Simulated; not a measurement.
Consider the following.

A slab with vacuum along the third vector:

```xyz
42
Lattice="3.8962 0.0000 0.0000 -1.9481 3.3742 0.0000 0.0000 0.0000 59.0000" Properties=species:S:1:pos:R:3 pbc="T T T"
F      0.0000     0.0000     8.0139
Ca     0.0000     2.2494     8.8273
F      1.9481     1.1247     9.6265
F      0.0000     2.2494    11.1978
Ca     1.9481     1.1247    11.9988
F      0.0000     0.0000    12.7948
F      1.9481     1.1247    14.3860
Ca     0.0000     0.0000    15.1816
F      0.0000     2.2494    15.9773
F      0.0000     0.0000    17.5680
Ca     0.0000     2.2494    18.3636
F      1.9481     1.1247    19.1593
F      0.0000     2.2494    20.7499
Ca     1.9481     1.1247    21.5455
F      0.0000     0.0000    22.3411
F      1.9481     1.1247    23.9318
Ca     0.0000     0.0000    24.7273
F      0.0000     2.2494    25.5229
F      0.0000     0.0000    27.1136
Ca     0.0000     2.2494    27.9091
F      1.9481     1.1247    28.7047
F      0.0000     2.2494    30.2953
Ca     1.9481     1.1247    31.0909
F      0.0000     0.0000    31.8864
F      1.9481     1.1247    33.4771
Ca     0.0000     0.0000    34.2727
F      0.0000     2.2494    35.0682
F      0.0000     0.0000    36.6589
Ca     0.0000     2.2494    37.4545
F      1.9481     1.1247    38.2501
F      0.0000     2.2494    39.8407
Ca     1.9481     1.1247    40.6364
F      0.0000     0.0000    41.4320
F      1.9481     1.1247    43.0227
Ca     0.0000     0.0000    43.8184
F      0.0000     2.2494    44.6140
F      0.0000     0.0000    46.2052
Ca     0.0000     2.2494    47.0012
F      1.9481     1.1247    47.8022
F      0.0000     2.2494    49.3735
Ca     1.9481     1.1247    50.1727
F      0.0000     0.0000    50.9861
```

Model: 42-atom slab, Ca14F28, 42.9 Å thick at the start, 8x8x1 mesh, Fermi-Dirac 0.025 eV, dipole correction, all atoms relaxed; start symmetry kept, larger cells not searched; no spin, no spin-orbit, no U.

### Question
Give the electron affinity (the ionisation potential less the bulk band gap) at the level PBE run with an electronic-structure code.

### Answer
1.03 eV

### Question
What gap of the slab on its k-mesh does PBE give?

### Answer
6.71 eV

### Question
What is the computed ionisation potential (bulk valence edge below the top vacuum level) (PBE)?

### Answer
8.17 eV

### Question
What is the computed surface energy (mean of both faces) (PBE)?

### Answer
0.37 J/m²
